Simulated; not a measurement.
# A short convergence ladder for SnO (P4mm, 4 atoms in the cell)

```xyz
4
Lattice="3.7810 0.0000 0.0000 0.0000 3.7810 0.0000 0.0000 0.0000 4.8158" Properties=species:S:1:pos:R:3 pbc="T T T"
Sn     1.8905     0.0000     3.7196
Sn     0.0000     1.8905     1.1462
O      1.8905     1.8905     0.0000
O      0.0000     0.0000     0.0000
```

Base method: PBEsol, PAW files made with PBE (plane waves).

Base settings: basis.ecutwfc = 420 eV; kpoints.mp_grid.grid = 7 7 5; hamiltonian.xc = pbesol; hamiltonian.pseudopotentials = {kind: paw} (the program's default PAW files); scf.occupations.method = fermi_dirac; scf.occupations.width = 0.02 eV.

**The width of Fermi-Dirac smearing**

The mesh stays at the base's, so the ladder's end is converged at best in this setting alone.

The cell has a gap of about 0.35 eV on this mesh, so narrow widths leave the bands below it full and those above it empty, and don't call for a finer mesh as they would in a metal.

Only energies are tabulated; pressure and forces, which also change with the width, are left out.

```csv
scf.occupations.width,free energy less the last step's (meV/atom),energy extrapolated to zero width less the last step's (meV/atom)
1 eV,-292.55,127.16
0.5 eV,-35.56,19.75
0.2 eV,-2.09,0.67
0.1 eV,0.00,0.00
```

Widest scf.occupations.width that holds the free energy within 5 meV/atom of the last step, with all finer ones: 0.2 eV; the step before is off by 36 meV/atom.

Widest scf.occupations.width that holds the energy extrapolated to zero width within 2 meV/atom of the last step, with all finer ones: 0.2 eV; the step before is off by 20 meV/atom.

On the base run: the starting cell has typed, rounded lattice constants, without a prior relaxation at this level. Its lattice was rescaled by up to half a per cent. One atom was moved a little off its site on purpose. In the base run, with a pressure of about 3 GPa the cell is away from its equilibrium volume at this level. The program's pressure includes its estimate of the finite-basis (Pulay) stress.

Keys are those of the program.
